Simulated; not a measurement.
Start of a relaxation of (Ga,In)P alloy cell GaInP2 (wurtzite start), prepared with a machine-learned potential:

```yaml
crystal:
  lattice:
    - [8.03859, 0.00000, 0.00000]
    - [0.00000, 6.96198, 0.00000]
    - [0.00000, 0.00000, 6.60788]
  atoms:
    - { symbol: Ga, position: [0.00000, 0.33588, 0.00174] }
    - { symbol: Ga, position: [0.50000, 0.33588, 0.00174] }
    - { symbol: In, position: [0.25000, 0.83079, 0.00200] }
    - { symbol: In, position: [0.75000, 0.83079, 0.00200] }
    - { symbol: In, position: [0.25000, 0.16921, 0.50200] }
    - { symbol: In, position: [0.75000, 0.16921, 0.50200] }
    - { symbol: Ga, position: [0.50000, 0.66412, 0.50174] }
    - { symbol: Ga, position: [0.00000, 0.66412, 0.50174] }
    - { symbol: P, position: [0.00000, 0.34873, 0.36180] }
    - { symbol: P, position: [0.50000, 0.34873, 0.36180] }
    - { symbol: P, position: [0.25000, 0.82029, 0.38646] }
    - { symbol: P, position: [0.75000, 0.82029, 0.38646] }
    - { symbol: P, position: [0.25000, 0.17971, 0.88646] }
    - { symbol: P, position: [0.75000, 0.17971, 0.88646] }
    - { symbol: P, position: [0.50000, 0.65127, 0.86180] }
    - { symbol: P, position: [0.00000, 0.65127, 0.86180] }
```

All values below come from PBE (plane waves to 420 eV, PAW). Scalar-relativistic, without spin–orbit coupling. Its k-point mesh 3×4×4, Fermi–Dirac width 0.01 eV.

Held fixed: nothing of the cell; free forces relaxed under 0.03 eV/Å.

What does it relax into, and how much energy is released?

The energy falls by 0.042 eV, and the end has space group Pmc2_1, which the start had and the run cannot lower.

```yaml
crystal:
  lattice:
    - [8.06696, 0.00000, 0.00000]
    - [0.00000, 7.01871, 0.00000]
    - [0.00000, 0.00000, 6.65029]
  atoms:
    - { symbol: Ga, position: [0.00000, 0.33812, 0.00034] }
    - { symbol: Ga, position: [0.50000, 0.33812, 0.00034] }
    - { symbol: In, position: [0.25000, 0.82898, 0.00177] }
    - { symbol: In, position: [0.75000, 0.82898, 0.00177] }
    - { symbol: In, position: [0.25000, 0.17102, 0.50177] }
    - { symbol: In, position: [0.75000, 0.17102, 0.50177] }
    - { symbol: Ga, position: [0.50000, 0.66188, 0.50034] }
    - { symbol: Ga, position: [0.00000, 0.66188, 0.50034] }
    - { symbol: P, position: [0.00000, 0.34900, 0.36062] }
    - { symbol: P, position: [0.50000, 0.34900, 0.36062] }
    - { symbol: P, position: [0.25000, 0.81984, 0.38928] }
    - { symbol: P, position: [0.75000, 0.81984, 0.38928] }
    - { symbol: P, position: [0.25000, 0.18016, 0.88928] }
    - { symbol: P, position: [0.75000, 0.18016, 0.88928] }
    - { symbol: P, position: [0.50000, 0.65100, 0.86062] }
    - { symbol: P, position: [0.00000, 0.65100, 0.86062] }
```
